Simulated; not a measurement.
Start of a relaxation of (Ti,W)N alloy cell TiW3N4 (rock salt start), prepared with a machine-learned potential:

```yaml
crystal:
  lattice:
    - [0.00000, 4.33661, 4.33661]
    - [4.33839, -0.00230, 4.33892]
    - [4.33839, 4.33892, -0.00230]
  atoms:
    - { symbol: W, position: [0.00000, 0.00000, 0.00000] }
    - { symbol: Ti, position: [0.00000, 0.00000, 0.50000] }
    - { symbol: W, position: [0.00000, 0.50000, 0.00000] }
    - { symbol: W, position: [0.00000, 0.50000, 0.50000] }
    - { symbol: W, position: [0.50000, 0.00000, 0.00000] }
    - { symbol: Ti, position: [0.50000, 0.00000, 0.50000] }
    - { symbol: W, position: [0.50000, 0.50000, 0.00000] }
    - { symbol: W, position: [0.50000, 0.50000, 0.50000] }
    - { symbol: N, position: [0.25000, 0.24111, 0.25889] }
    - { symbol: N, position: [0.25590, 0.24410, 0.74410] }
    - { symbol: N, position: [0.24410, 0.75590, 0.25590] }
    - { symbol: N, position: [0.25000, 0.75888, 0.74112] }
    - { symbol: N, position: [0.75000, 0.24112, 0.25888] }
    - { symbol: N, position: [0.75590, 0.24410, 0.74410] }
    - { symbol: N, position: [0.74410, 0.75590, 0.25590] }
    - { symbol: N, position: [0.75000, 0.75888, 0.74112] }
```

Computed with PBE (plane waves to 420 eV, PAW). Spin–orbit coupling is left out; the runs are not spin-polarised. Its k-point mesh 5×5×5, Fermi–Dirac width 0.05 eV.

Held fixed: nothing of the cell; free forces relaxed under 0.03 eV/Å.

**Question.** What does it relax into, and how much energy is released?

**Answer.** The energy falls by 0.324 eV, and the end has space group Cmmm, which the start had and the run cannot lower.

```yaml
crystal:
  lattice:
    - [0.00000, 4.00613, 4.00613]
    - [4.26982, -0.35564, 4.36177]
    - [4.26982, 4.36177, -0.35564]
  atoms:
    - { symbol: W, position: [0.00000, 0.00000, 0.00000] }
    - { symbol: Ti, position: [0.00000, 0.00000, 0.50000] }
    - { symbol: W, position: [0.00000, 0.50000, 0.00000] }
    - { symbol: W, position: [0.00000, 0.50000, 0.50000] }
    - { symbol: W, position: [0.50000, 0.00000, 0.00000] }
    - { symbol: Ti, position: [0.50000, 0.00000, 0.50000] }
    - { symbol: W, position: [0.50000, 0.50000, 0.00000] }
    - { symbol: W, position: [0.50000, 0.50000, 0.50000] }
    - { symbol: N, position: [0.25000, 0.24499, 0.25501] }
    - { symbol: N, position: [0.25343, 0.24657, 0.74657] }
    - { symbol: N, position: [0.24657, 0.75343, 0.25343] }
    - { symbol: N, position: [0.25000, 0.75501, 0.74499] }
    - { symbol: N, position: [0.75000, 0.24499, 0.25501] }
    - { symbol: N, position: [0.75343, 0.24657, 0.74657] }
    - { symbol: N, position: [0.74657, 0.75343, 0.25343] }
    - { symbol: N, position: [0.75000, 0.75501, 0.74499] }
```
